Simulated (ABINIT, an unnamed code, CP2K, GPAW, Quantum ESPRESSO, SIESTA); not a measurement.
Code comparison for Hf (Fm-3m, 1 atom in the cell)

Self-consistent single point.

```xyz
1
Lattice="0.0000 2.2200 2.2200 2.2200 0.0000 2.2200 2.2200 2.2200 0.0000" Properties=species:S:1:pos:R:3 pbc="T T T"
Hf     0.0000     0.0000     0.0000
```

All programs got the same cell, k-point mesh and kind of occupations (in the unnamed code's words: kpoints.mp_grid.grid = 13 13 13; scf.occupations.method = fermi_dirac; scf.occupations.width = 0.05 eV); potentials, basis and cutoffs are each program's usual ones.

```
code                                                                                                                                 model  pressure (GPa)  k-points       cutoff
----------------  ------------------------------------------------------------------------------------------------------------------------  --------------  --------  -----------
ABINIT                                                                                                  LDA (PW92), PAW (JTH v2.0 LDA PAW)           -5.72        84       544 eV
SIESTA            LDA PW92, numerical atomic orbitals DZP, PseudoDojo LDA standard norm-conserving potentials (rewritten from UPF to PSML)           -9.59      1099  grid 350 Ry
CP2K                                                  LDA (Pade form), GPW, DZVP-MOLOPT-SR-GTH basis, GTH-PADE potentials (GTH_POTENTIALS)          -10.66      1099  grid 500 Ry
Quantum ESPRESSO                                                                       LDA (PZ), GBRV 1.5 ultrasoft (LDA) pseudopotentials           -5.88        84        40 Ry
GPAW                                                                         LDA (Perdew-Wang 92), GPAW PAW datasets LDA (gpaw-data 1.0.1)           -5.16        84       600 eV
unnamed                                                                                        LDA (PW92), default PAW files made with PBE           -5.53        84      default
```

The spread over the programs that give each value: pressure within 5.50 GPa.

The starting cell comes from a database of published, mostly measured structures (it also holds non-ambient and calculated ones), without a prior relaxation at this level. On the unnamed code's run: Spin-orbit coupling is off. In the base run, with a pressure of about -6 GPa the cell is away from its equilibrium volume at this level.

Question: Why do the programs differ, and what cannot be compared?

Answer: Differences of this kind can come from the potentials, where these differ, and from what each basis and cutoff leave unconverged. The valence holds different numbers of electrons (ABINIT 12, SIESTA 12, CP2K 12, Quantum ESPRESSO 12, GPAW 12, the unnamed code 26). The zero of total energies and Fermi levels follows the potentials and each program's conventions, so they are not compared here. SIESTA and CP2K use small atom-centred bases, whose incompleteness enters pressures, forces and empty levels differently from a plane-wave cutoff. The unnamed code's pressure is given at a fixed set of plane waves, as the other plane-wave codes print theirs; with its correction for the finite basis it is -5.50 GPa. The same LDA comes in different parametrisations, which differ slightly. The programs reduce the same mesh by symmetry to different extents, which changes the work and not the result. In the pressure, SIESTA (by 3.97) and CP2K (by 5.03) lie more than 1 GPa from the median of the plane-wave programs.

Left out of this page: Elk and FLEUR (not drawn, or without a comparable value).

Keys are those of the unnamed code.
